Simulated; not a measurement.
# A Pt slab with (111) faces (9 atoms a cell, 9 planes), at the in-plane lattice given

These are PBE (plane waves to 420 eV, PAW) values and carry that method's errors.

Slab: 9 atoms; k 12x12x1, smearing 0.1 eV, dipole-corrected; all atoms relaxed from evenly spaced planes at the ideal fcc spacing for this in-plane lattice, which stayed fixed (all the spacings grew, so the energy released, per cell, isn't that of the faces alone); held to the start's symmetry, so lower structures may exist; no spin, no spin-orbit, no U.

End structure:

```
CELL_PARAMETERS angstrom
      2.77186     0.00000     0.00000
      1.38593     2.40050     0.00000
      0.00000     0.00000    35.50000
ATOMIC_POSITIONS crystal
  Pt 0.33333 0.33333 0.21826
  Pt 0.66667 0.66667 0.28422
  Pt 0.00000 0.00000 0.34951
  Pt 0.33333 0.33333 0.41485
  Pt 0.66667 0.66667 0.48036
  Pt 0.00000 0.00000 0.54587
  Pt 0.33333 0.33333 0.61122
  Pt 0.66667 0.66667 0.67651
  Pt 0.00000 0.00000 0.74246
```

```yaml
work_function_of_the_top_face: 5.71 eV
energy_released_by_relaxation: 0.12 eV
cost: about 4 core-minutes (a rough figure)
```
